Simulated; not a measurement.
## Migration barriers: interstitial H in rock-salt TiN, neutral cell

Defect: interstitial H in rock-salt TiN, neutral cell. Level of theory: PBE, PAW (plane waves to 420 eV).

Settings: 64 host sites, the relaxed PBE lattice, a 3×3×3 k-point mesh shifted by half a step, smearing 0.10 eV, spin-restricted, no image-charge correction. Energies are static. Sites that were not tried may lie lower. The order of the sites in energy changes with the mesh.

Barriers: single points on a 4×4×4 k-point mesh shifted by half a step at the bands' geometries (they differ from the bands' own by up to 0.05 eV, and are uncertain by about as much).

| Route | Start site over the lowest site run (eV) | Hop (Å) | Forward barrier (eV) | Backward barrier (eV) | Neighbours at the start | Neighbours at the saddle | Saddle order | Forward, on the band's own sampling (eV) |
|---|---|---|---|---|---|---|---|---|
| one H atom jumps by itself | 0.00 | 1.17 | 0.17 | 0.17 | N at 1.06; 3 Ti at 1.92 Å | N at 1.04, N at 1.99; 2 Ti at 1.83 Å | not checked, on a symmetry element | 0.18 |
| one H atom jumps by itself (a rearrangement that moves the defect's centre by under 1 Å) | 0.06 | 0.83 | 0.28 | 0.34 | 4 N at 1.95; 4 Ti at 1.81 Å | N at 1.38, 3 N at 2.14; 3 Ti at 1.79 Å | not checked, on a symmetry element | 0.33 |

Paths come from CI-NEB runs. Of the routes that converged and passed our checks, the lowest saddle point lies 0.17 eV above the lowest of the sites run (one H atom jumps by itself). This hop swings H around one N atom, to which it stays bonded, so by itself it doesn't carry H through the crystal. To leave that N, H can take the second route backward, over 0.34 eV, to the middle of the void between four N atoms. Other sites, such as split forms, and other routes may lie lower. A band can be held on a symmetry element, so unchecked saddle points there may be too high. A further band (one H atom jumps by itself, 1.35 Å) gave 0.31 eV forward on its own sampling, 0.33 eV above the lowest site run, but the program gave a warning about an end point of the band, so it is not taken as a result.

The whole set of runs took about 17 core-hours (a rough figure).
